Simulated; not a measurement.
**MgB2: response to strain**

The reference is MgB₂ (space group P6/mmm, No. 191; relaxed with 0.1 eV smearing).

```yaml
crystal:
  lattice:
    - [3.06402, 0.00000, 0.00000]
    - [-1.53201, 2.65352, 0.00000]
    - [0.00000, 0.00000, 3.49767]
  atoms:
    - { symbol: Mg, position: [0.00000, 0.00000, 0.00000] }
    - { symbol: B, position: [0.66667, 0.33333, 0.50000] }
    - { symbol: B, position: [0.33333, 0.66667, 0.50000] }
```

Strains are applied to the cell and any free atomic positions relax.

Computed with PBEsol/PAW, without spin-orbit coupling.

Notes on the quantities. pressure: mean of the normal stresses, compression positive.

| isotropic strain (%) | pressure (GPa) |
|---|---|
| -3 | 16.8 |
| -2.5 | 13.6 |
| -2 | ? |
| -1 | 5.0 |
| -0.5 | 2.4 |
| 0 | 0.0 |
| 0.5 | -2.3 |
| 1 | -4.4 |
| 2 | -8.3 |

### Question
Fit P = P₀ − Bδ + Cδ² with δ = (1 + ε)³ − 1 to the rows shown and predict the withheld row.

### Answer
Least squares on the printed values gives P₀ = 0.0 GPa, B = 158 GPa (at held cell shape), C = 387 GPa (largest residual 0.1 GPa); this predicts 10.6 GPa, and the run gives 10.5 GPa, in agreement.

Whether these cells are dynamically stable was not tested. The final runs are not spin-polarised.
